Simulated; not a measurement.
Take MgS in the rock salt structure (space group Fm-3m, No. 225; a = 5.230 Å) as the base. Axes: x, y, z lie along the cube axes.

Level of theory: PBE, PAW, cutoff 420 eV, spin-orbit coupling left out.

Strains are applied to the cell and any free atomic positions relax.

One change was made to it. Results:

The valence-band top at Γ (three highest levels, from the VBM) changes from 0.00, 0.00, 0.00 eV to 0.00, -0.19, -0.36 eV; the energy rises by 4.8 meV/atom.

Which change produced these results?
(A) tensor shear ε_xy = +2.00 %
(B) tensor shear ε_xy = +0.57 %
(C) tensor shear ε_xy = +1.14 %
(D) tensor shear ε_xy = +0.86 %

A, tensor shear ε_xy = +2.00 %. For comparison, the valence-band top at Γ in the other runs: tensor shear ε_xy = +1.14 % gives 0.00, -0.11, -0.20 eV; tensor shear ε_xy = +0.57 % gives 0.00, -0.05, -0.10 eV; tensor shear ε_xy = +0.86 % gives 0.00, -0.08, -0.15 eV.

The levels and masses belong to the bands next to the band gap. Stability against distortions was not tested.
